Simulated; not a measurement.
Consider a 16-atom supercell of LiBr in the rock salt structure (space group Fm-3m, No. 225; a = 5.4800 Å) at its relaxed geometry.

Calculations: Kohn–Sham DFT with the r2SCAN functional, run with PAW and 500 eV plane waves, no spin-orbit coupling.

Before the change:

- Mean distance from the defect site to its nearest host atoms = 2.74 Å
- Pressure = 0.0 GPa

One thing is altered: one Li atom is replaced by Br, atoms relaxed at fixed cell, starting from a slightly rattled geometry.

Q: Estimate the effect on the largest displacement of a host atom from its site in the perfect cell.

A: The largest displacement of a host atom from its site in the perfect cell is 0.36 Å.

Q: Predict the new mean distance from the defect site to its nearest host atoms.

A: The mean distance from the defect site to its nearest host atoms goes up by 0.20 Å, from 2.74 Å to 2.94 Å.

Q: What does the calculation give for the pressure after the change?

A: The pressure goes from zero to 3.6 GPa.

Other magnetic orders, which the real material may have, were not ruled out. The cell is small, so the values are those of an ordered compound at a high defect concentration; dilute-limit values will differ. The defect cell is spin-polarised and ends with 2.0 μB.
